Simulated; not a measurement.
Consider AlAs in the zinc blende structure (space group F-43m, No. 216; a = 5.6743 Å). Axes: x, y, z lie along the cube axes.

The values are results of PBEsol, PAW, 420 eV (spin-orbit coupling left out), earlier PAW set, not measurements.

Strains are applied to the cell and any free atomic positions relax; under biaxial strain the out-of-plane vector relaxes too.

One change was made to it. Results:

```tsv
quantity	base	after
smallest direct gap	1.91 eV	1.67 eV
energy relative to the base (free energy F)	0 meV/atom	+6.6 meV/atom
```

**Question.** What was done to the base?
A) biaxial strain −0.51 %, plane normal [001], relaxed out of plane
B) tensor shear ε_xz = −2.12 %
C) biaxial strain +1.75 %, plane normal [110], relaxed out of plane

**Answer.** B, tensor shear ε_xz = −2.12 %. For comparison, the smallest direct gap in the other runs: biaxial strain +1.75 %, plane normal [110], relaxed out of plane gives 1.56 eV; biaxial strain −0.51 %, plane normal [001], relaxed out of plane gives 1.93 eV.

A biaxial case was relaxed in a doubled cell and then solved in the primitive one. No phonon test of stability was made.
